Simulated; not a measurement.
For PbI₂ (R-3m, No. 166, 6 atoms in the primitive rhombohedral cell; a and c are those of the hexagonal cell, three times as large; start mp-569595), LDA (plane waves, PAW) gives:

* **lattice parameter a**: 4.467 Å
* **c axis length**: 40.979 Å

Question: What does PBEsol (plane waves, PAW) give for the same quantities?

Answer: 
- lattice constant a: 4.541 Å (rises by 1.7 %)
- lattice parameter c: 42.692 Å (goes up by 4.2 %)

Changes are worked out from the printed values.

Unless a cell is named, each level is at its own relaxed cell (LDA 39.34, PBEsol 42.35 Å³/atom).

Levels without +SOC leave out spin–orbit coupling, which shifts energies and cells of such heavy elements.

Caveats: the relaxation could not lower the start's symmetry, so the cell can be a saddle point above a distorted one (LDA, PBEsol). The program's density-functional and Hartree–Fock values are scalar-relativistic unless marked +SOC, with PAW data made under PBE.

A start named mp-… is a Materials Project structure, which need not be a measured phase.
